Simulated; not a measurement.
InP (R3m), r2SCAN with spin-orbit coupling, rigid bands: Condition of this run: uniaxial stress along [111] of -1 GPa (compression positive) (the target of the relaxation). band gap 0.94 eV, N_c = 5.56e17 cm⁻³ and N_v = 1.44e19 cm⁻³ at 300 K, direction-averaged conductivity masses of 0.0819 mₑ (electrons) and 0.527 mₑ (holes). Take k_BT = 0.02585 eV.

**Question.** What thermal injection velocity √(2k_BT/πm) limits a ballistic channel?

**Answer.** 1.88e7 cm/s for electrons and 7.41e6 cm/s for holes, a ratio of √(m_h/m_e) = 2.54, for dilute carriers and direction-averaged masses. Under this stress the holes' mass is clearly heavier along [111] than across it, so their velocity depends on the channel's direction.

**Question.** Find the intrinsic carrier density and the intrinsic Fermi level.

**Answer.** n_i = √(N_c N_v) exp(−E_g/2k_BT) = 2.83e18 × exp(−18.18) = 3.6e10 cm⁻³. The level lies (k_BT/2) ln(N_v/N_c) = 42 meV from mid-gap (positive towards the conduction band). Each 0.1 eV added to the gap lowers n_i by a factor of 6.9.

Rigid, parabolic bands with the computed gap, which r2SCAN puts too low for InP, so that n_i comes out far too high; masses take one relaxation time for all states.
